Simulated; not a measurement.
## Response to strain in MgTe

The reference is MgTe in the zinc blende structure (space group F-43m, No. 216; a = 6.5094 Å). Axes: x, y, z lie along the cube axes.

Strains are applied to the cell and any free atomic positions relax.

Computed with PBE (PAW, spin-orbit coupling left out).

Candidates:
(a) uniaxial strain ε_zz = −2.00 %
(b) uniaxial strain ε_zz = +2.00 %
(c) uniaxial strain ε_zz = +3.00 %

For the base:

| Quantity | Value |
|---|---|
| Band gap | 2.33 eV |

**Question.** Order them by band gap, highest first.

**Answer.** (a) uniaxial strain ε_zz = −2.00 % (2.38 eV), (b) uniaxial strain ε_zz = +2.00 % (2.22 eV), (c) uniaxial strain ε_zz = +3.00 % (2.17 eV)

Spin-orbit coupling, missing from the scalar runs, can matter with Te. No phonon test of stability was made.
